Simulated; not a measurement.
Phonon-limited resistivity of RuSi (Pm-3m) against temperature in μΩ·cm, LDA, DFPT electron-phonon coupling, linearised Boltzmann equation, harmonic crystal at a fixed cell.

| T | ρ |
|---|---|
| 50 K | 0.20 |
| 77 K | 0.55 |
| 100 K | 0.90 |
| 150 K | 1.76 |
| 200 K | 2.6 |
| 250 K | 3.5 |
| 273 K | 3.9 |
| 300 K | ___ |
| 350 K | 5.2 |
| 400 K | 6.0 |
| 500 K | ___ |
| 600 K | ___ |
| 800 K | 12.2 |

Problem. Fill in the missing entries.

Solution. 
- 300 K, ρ: 4.4
- 500 K, ρ: 7.6
- 600 K, ρ: 9.1

A metal at this level (no band gap). Only scattering by harmonic phonons is included (no impurities, grain boundaries, electron-electron scattering or thermal expansion). Spin-orbit coupling is left out. Halving the electron mesh (28x28x28) moves the resistivity by up to 15 %. Smearing 0.20 eV; phonons on a 5x5x5 q mesh, which this run doesn't test and which matters most at low temperature.

Computed structure, not matched to a measured one here, so possibly hypothetical: RuSi (Pm-3m).
